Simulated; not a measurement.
A periodic model of amorphous Sn16Ta8O36: The frame is taken from the quench, at a set temperature of 300 K (mean kinetic temperature of the stretch 312 K), run with the CHGNet potential and a short-range wall. O atoms were pushed apart under 1.9 Å during the dynamics, to hinder bonds among them. The volume is set by the preparation, not predicted. It is a model cell: composition and starting density were chosen by hand, and all elements were melted together. The stretch lasted under a few ps.

```xyz
60
Lattice="9.8100 0.0000 0.0000 0.0000 9.8100 0.0000 0.0000 0.0000 9.8100" Properties=species:S:1:pos:R:3 pbc="T T T"
Sn     0.9500     8.9832     2.2911
Sn     0.8145     8.1744     8.5455
Sn     3.8859     3.3188     3.4104
Sn     7.2301     2.2436     3.1729
Sn     2.0864     5.6494     1.5678
Sn     5.8766     5.7982     4.4581
Sn     2.8832     7.6271     4.9920
Sn     2.7178     5.6502     7.3055
Sn     7.7036     0.8120     8.9884
Sn     4.2163     9.7417     1.6673
Sn     5.4646     3.2086     6.5043
Sn     4.3531     8.9517     7.9258
Sn     7.5005     6.4832     7.7905
Sn     0.8580     2.2298     4.1912
Sn     9.5459     5.7975     4.7754
Sn     5.1176     2.7274     0.0469
Ta     0.9751     1.9380     0.4532
Ta     8.6388     4.3784     0.9516
Ta     9.1036     3.5815     7.0974
Ta     2.5512     1.8865     7.4593
Ta     9.0120     9.5442     5.8819
Ta     7.5327     7.6213     2.0392
Ta     5.1867     6.0680     0.5318
Ta     5.3731     9.6575     4.6904
O      3.5545     7.0541     0.2495
O      9.5025     7.7897     6.1746
O      3.9552     4.6517     1.0674
O      0.8902     4.0167     0.7435
O      7.2538     9.3800     5.5662
O      0.3409     0.0598     4.2991
O      7.6984     7.1974     3.8665
O      5.3821     1.6962     4.8724
O      8.6498     9.0048     1.8966
O      9.0570     2.0992     5.6414
O      7.9599     4.8692     6.0598
O      8.7321     2.2931     0.4402
O      7.6247     2.4051     7.6414
O      6.0724     9.2607     2.8635
O      8.6615     4.8588     8.7175
O      0.9122     9.7688     0.2631
O      4.6475     8.3009     5.9789
O      8.7586     6.2637     1.4334
O      3.6102     5.7692     5.2409
O      2.3071     1.8751     5.5476
O      8.6543     3.8897     2.7354
O      2.6711     2.1960     9.4676
O      5.6474     6.6086     2.3979
O      9.3944     0.0318     7.7150
O      0.6901     2.4913     7.9727
O      5.8769     3.9628     3.4954
O      4.5791     1.8654     1.9850
O      6.7305     7.4722     0.2151
O      3.6379     9.4401     3.7912
O      0.8150     4.7769     6.4175
O      5.6762     5.6787     8.5047
O      4.5240     1.3318     7.4744
O      2.4485     9.5687     7.4933
O      6.6954     4.4157     0.7560
O      3.3788     3.6515     7.4216
O      1.3424     1.4130     2.2165
```

The numbers are results of PBE, scalar-relativistic without spin-orbit coupling (plane waves to 420 eV, PAW), not measurements. Sampling: the zone centre alone; Fermi-Dirac width 0.02 eV; no spin polarisation.

Question: What static pressure (without the ions' kinetic part) does the frame have on this sampling and cutoff?

Answer: 3.05 GPa

Question: What forces act on the atoms?

Answer: 
```tsv
atom	Fx	Fy	Fz
Sn1	-0.66	0.15	0.74
Sn2	0.13	1.35	-0.35
Sn3	0.03	-0.04	-0.28
Sn4	0.48	1.07	0.00
Sn5	0.42	-0.02	-0.24
Sn6	0.79	1.00	0.35
Sn7	-1.83	0.90	-0.58
Sn8	-0.28	-1.44	-0.79
Sn9	-0.01	0.24	0.06
Sn10	0.04	-2.03	0.08
Sn11	0.55	-0.22	1.01
Sn12	1.01	0.30	1.84
Sn13	-0.33	-0.10	0.69
Sn14	-0.98	1.13	-0.03
Sn15	-0.20	0.80	-0.33
Sn16	-0.30	1.15	0.36
Ta17	-0.67	0.41	0.01
Ta18	-1.39	0.79	-0.54
Ta19	-0.90	-0.02	-0.16
Ta20	0.57	-0.83	-2.27
Ta21	2.64	0.77	-2.04
Ta22	-2.01	-1.05	0.68
Ta23	0.86	1.32	-1.00
Ta24	1.08	-1.21	-1.70
O25	0.15	-0.46	0.36
O26	0.61	-0.91	-0.36
O27	-0.34	-1.72	0.55
O28	-0.02	-0.32	-0.04
O29	-3.26	0.45	-0.51
O30	-0.49	0.04	0.53
O31	0.77	-0.97	0.53
O32	-0.15	-0.57	-0.29
O33	1.90	2.32	-0.32
O34	0.09	0.12	0.50
O35	0.69	-0.21	-0.06
O36	0.96	-0.39	-0.06
O37	-0.78	0.41	0.39
O38	-0.37	0.50	1.21
O39	0.70	-0.73	-1.09
O40	-0.31	0.55	-1.32
O41	0.88	0.90	-1.25
O42	0.95	-0.79	-0.33
O43	-0.11	-0.97	0.20
O44	0.87	-0.35	2.12
O45	-0.35	-0.55	0.73
O46	0.72	-0.81	0.90
O47	-0.46	-0.22	-0.43
O48	-0.55	0.24	1.27
O49	0.53	-0.28	0.60
O50	0.13	-1.08	-0.07
O51	0.62	1.63	0.08
O52	-0.90	-0.10	0.45
O53	0.59	0.14	0.24
O54	0.02	-0.28	0.67
O55	-1.01	-0.35	-0.57
O56	-0.25	0.14	-0.22
O57	-1.52	0.18	0.50
O58	0.15	-0.54	0.35
O59	-0.09	0.63	-0.24
O60	0.60	-0.06	-0.52
```
(forces in eV/Å)
